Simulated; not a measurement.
**SrTe: stress against strain**

SrTe (rock salt, Fm-3m, 37.917 Å³/atom at rest) under an equal strain ε in the (001) plane with the normal axis free, as in a coherent film. PBE in a plane-wave DFT program (PAW, default set), 420 eV, 9×9×9 Γ-centred mesh, Fermi-Dirac smearing 0.05 eV; ions are relaxed within the symmetry of each cell. Stress is positive for a compressed cell.

Here s stands for strain and y for stress xx.

| strain (%) | stress xx (GPa) |
|---|---|
| -3.00 | ? |
| -1.50 | 1.37 |
| -1.00 | 0.88 |
| -0.50 | 0.42 |
| 0.00 | -0.01 |
| 0.50 | -0.41 |
| 1.00 | -0.78 |
| 1.50 | -1.13 |

Using a straight line, estimate the missing y at s = -3.00 from the other rows, showing the fit.

Means: s 0, y 0.049. About the means, the sum of products is -5.8250 and the sum of squares of s is 7.0000; the slope is their ratio. Least squares gives y = 0.049 - 0.8321·s. Residuals (row less fit): 0.073, -0.001, -0.045, -0.059, -0.043, 0.003, 0.069; standard error 0.059 (degrees of freedom: 5). The slope gives the biaxial elastic modulus of this plane = 83 ± 2 GPa. At the withheld row, y = 0.049 - 0.8321 × (-3.0) = 2.545 GPa. The calculation gives 3.03 GPa, 0.485 GPa above the prediction (11.7 % of the range of y in the table). The row lies outside the fitted rows, so this is an extrapolation. From the scatter of the fitted rows alone, a prediction at this place has a standard error of 0.092 GPa, so the miss is 5.3 times that.

One order more, fitted to all 13 runs of the series, follows each within 0.02, so the miss is the next term of a smooth law. Rows are the converged runs of the series near zero and its far end; series whose fitted rows scatter by over a few per cent of the range, as at a crossing or softening among them, aren't shown in this form. Most that stay on the fit to the last digits aren't either.
